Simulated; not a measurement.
**Migration barriers: interstitial P in silicon, charge state -1**

Defect migration in silicon: interstitial P, charge state -1. The numbers are results of PBE, PAW (plane waves to 420 eV), not measurements.

Settings: 64 host sites, the relaxed PBE lattice, a 2×2×2 k-point mesh shifted by half a step, smearing 0.01 eV, spin-restricted, no image-charge correction. Energies are static. The charge state is imposed; whether it is stable for some Fermi level was not computed. Sites that were not tried may lie lower.

Barriers: single points on a 3×3×3 k-point mesh shifted by half a step at the bands' geometries.

```tsv
Route	Start site over the lowest site run (eV)	Hop (Å)	Forward barrier (eV)	Backward barrier (eV)	Neighbours at the start	Neighbours at the saddle	Saddle order	Forward, on the band's own sampling (eV)
one P atom jumps by itself	0.00	1.26	0.10	0.10	2 Si at 2.18, 2 Si at 2.57 Å	Si at 2.16, Si at 2.20, Si at 2.61 Å	not checked, on a symmetry element	0.10
```

Paths come from CI-NEB runs. The 0.10 eV is the barrier of one short hop between two equivalent sites. It is not shown that such hops alone carry P through the crystal, so long-range migration may need other hops with higher barriers.  A band can be held on a symmetry element, so unchecked saddle points there may be too high. A further band (several atoms move together, P the farthest, 1.43 Å) gave 0.61 eV forward on its own sampling, 0.61 eV above the lowest site run, but at one of its points the charge lies in the host's bands or the defect's levels are part-filled, so it is not taken as a result. A further band (several atoms move together, Si the farthest (a rearrangement that moves the defect's centre by under 1 Å), 0.95 Å) gave 0.62 eV forward on its own sampling, 0.62 eV above the lowest site run, but at one of its points the charge lies in the host's bands or the defect's levels are part-filled, so it is not taken as a result.
